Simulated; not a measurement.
**Nearest-neighbour hop of Ti vacancy in rock-salt TiN, neutral cell**

Defect: Ti vacancy in rock-salt TiN, neutral cell. Computed with PBE, PAW (plane waves to 420 eV).

Cell of 64 host sites held at the relaxed PBE lattice; a 3×3×3 k-point mesh shifted by half a step; Fermi-Dirac width 0.10 eV, spin-restricted; finite-size errors left in. No zero-point or tunnelling terms. Forms of the defect that were not tried may lie lower.

Barriers: single points on a 4×4×4 k-point mesh shifted by half a step at the bands' geometries (they differ from the bands' own by up to 0.06 eV, and are uncertain by about as much).

| Route | Start site over the lowest site run (eV) | Hop (Å) | Forward barrier (eV) | Backward barrier (eV) | Neighbours at the start | Neighbours at the saddle | Saddle order | Forward, on the band's own sampling (eV) |
|---|---|---|---|---|---|---|---|---|
| one Ti atom jumps into the vacancy from a nearby Ti site | 0.00 | 2.85 | 3.73 | 3.73 | 2 N at 2.07, 2 N at 2.12, 2 N at 2.18 Å | 2 N at 1.85, 2 N at 2.11 Å | not checked, on a symmetry element | 3.79 |

Paths come from climbing-image nudged elastic band runs.  A band can be held on a symmetry element, so unchecked saddle points there may be too high.

The band run alone took roughly 5 core-hours.
